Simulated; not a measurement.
The parent structure is AlN in the wurtzite structure (space group P6_3mc, No. 186; a = 3.107 Å, c = 4.978 Å).

The other end (x = 1) is GaN in the wurtzite structure (space group P6_3mc, No. 186): 11.37 Å³/atom, gap 2.35 eV.

Calculations: r2SCAN, PAW, 500 eV (no spin-orbit coupling).

Base values:

```
Property                               Value
---------------------  ---------------------
Band gap                             4.88 eV
Valence-band top at Γ  0.00, -0.22, -0.22 eV
```

Modification: Ga replaces 33.3 % of the Al, ordered in a cell of 12 atoms (starting symmetry Cc) and fully relaxed.

Tabulated Pauling electronegativity and covalent radius: Al 1.61, 1.21 Å; Ga 1.81, 1.22 Å.

Starting cell:

```
CELL_PARAMETERS angstrom
     -4.70775    -2.71802     0.00000
     -4.70775     2.71802     0.00000
     -3.13850     0.00000    -5.02941
ATOMIC_POSITIONS crystal
  Al 0.99886 0.66553 0.00341
  Ga 0.66553 0.33220 0.00341
  Al 0.33220 0.99886 0.00341
  Al 0.83220 0.16553 0.50341
  Ga 0.49886 0.83220 0.50341
  Al 0.16553 0.49886 0.50341
  N  0.79274 0.45940 0.62179
  N  0.45940 0.12607 0.62179
  N  0.12607 0.79274 0.62179
  N  0.95940 0.29274 0.12179
  N  0.62607 0.95940 0.12179
  N  0.29274 0.62607 0.12179
```

### Question
What happens to the mean first-shell distances?

### Answer
The mean first-shell distances comes out as Al–N 1.891 Å (end compound: three bonds of 1.888 Å and one of 1.900 Å), Ga–N 1.949 Å (end compound: three bonds of 1.946 Å and one of 1.953 Å).

### Question
What does the calculation give for the deviation of the volume from the linear after the change?

### Answer
The deviation of the volume from the linear (Vegard-type) interpolation amounts to 0.0 %.

### Question
Estimate the effect on the band gap.

### Answer
The band gap decreases by 0.94 eV, from 4.88 eV to 3.94 eV.

### Question
Estimate the effect on the valence-band top at Γ.

### Answer
The valence-band top at Γ (three highest levels, from the VBM) goes from 0.00, -0.22, -0.22 eV to 0.00, -0.14, -0.14 eV.

Each cell is one ordered arrangement of few atoms, which overstates ordering effects compared with a random alloy. No phonon test of stability was made.
